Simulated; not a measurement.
The starting structures come from a database of crystals and need not be the phases stable at ambient conditions.

 Where the default PAW files enter, the runs use the earlier of the program's two default sets.

The decay constant κ of evanescent states in the gap governs leakage through a thin film.

Consider the following.

```
BiFO
1.0
    5.33065     0.00000     0.00000
    0.00000     6.18647     0.00000
    2.66533     0.00000     2.66533
Bi O F
2 2 2
Direct
  0.00000   0.78971   0.50000
  0.50000   0.21029   0.50000
  0.00000   0.00000   0.00000
  0.50000   0.00000   0.00000
  0.50000   0.64556   0.50000
  0.00000   0.35444   0.50000
```

Space group of this cell: P4/nmm. The cell was relaxed by PBE-D3(BJ); by PBEsol its mean pressure is -2.6 GPa.

Transport runs along the normal of the first two printed cell vectors, the (110) plane of the conventional cell.

The gap is the functional's own. No spin-orbit coupling. Mid-gap values are interpolated on the energy grid.

**Question.** State the band gap and the smallest decay constant κ at mid-gap according to PBEsol run with an electronic-structure code.

**Answer.** Gap 3.11 eV on a 12×6×12 mesh; κ = 0.320 1/Å, at (0.000, 0.333) of the in-plane reciprocal vectors. At the zone centre, at the nearest computed energy, the slowest state has κ = 0.33 1/Å.
